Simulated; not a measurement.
**Effect of biaxial strain +0.50 %, plane normal [001], relaxed out of plane on SrCl2**

The parent structure is SrCl₂ in the fluorite structure (space group Fm-3m, No. 225; a = 6.908 Å). Axes: x, y, z lie along the cube axes.

Modification: tensile biaxial strain of 0.50 % in the plane normal to [001], as in epitaxy on a mismatched substrate; the out-of-plane cell vector and the atoms relax.

Method: PBEsol (PAW, scalar-relativistic without spin-orbit coupling). Settings: 8×8×8 k-points, 0.05 eV Fermi–Dirac smearing.

Volume per atom: 27.67 Å³ (base 27.47 Å³)
Space group: I4/mmm (No. 139) (base Fm-3m (No. 225))
Shortest interatomic distance: 2.998 Å (base 2.991 Å)
Energy relative to the base (free energy F): +0.3 meV/atom
Band gap: 5.19 eV (base 5.25 eV)
Gap character: indirect, M → Γ
Smallest direct gap: 5.31 eV (base 5.34 eV)
Electron mass: 0.39 mₑ out of plane, 0.37 mₑ in plane (at Γ) (base 0.37 mₑ (at Γ))
Out-of-plane strain: -0.27 %
Mean in-plane stress (compression positive): -0.4 GPa

Masses are band curvatures over ±0.01 Å⁻¹ around the edge. No phonon test of stability was made. k-point labels follow each cell's own Brillouin zone.
